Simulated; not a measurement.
Start from CoSi$_{2}$ (space group Fm-3m, No. 225; a = 5.361 Å; not spin-polarised; relaxed with 0.1 eV smearing). Axes: x, y, z lie along the cube axes.

The values are results of PBE (PAW, no spin-orbit coupling), earlier PAW set, not measurements.

Strains are applied to the cell and any free atomic positions relax; under biaxial strain the out-of-plane vector relaxes too.

One change was made to it. Results:

The energy increases by 38 meV/atom; the pressure goes from zero to 14.8 GPa.

Q: Name the change that was made.
A. isotropic strain −2.32 %
B. isotropic strain −0.44 %
C. biaxial strain +4.58 %, plane normal [111], relaxed out of plane

A: A, isotropic strain −2.32 %. For comparison, the energy relative to the base in the other runs: isotropic strain −0.44 % gives +1.3 meV/atom; biaxial strain +4.58 %, plane normal [111], relaxed out of plane gives +51 meV/atom.

Whether these cells are dynamically stable was not tested. Starting moments died away, wholly or in part, for the base; another magnetic solution may exist. The final runs are not spin-polarised. An odd electron count without spin: CoSi2.
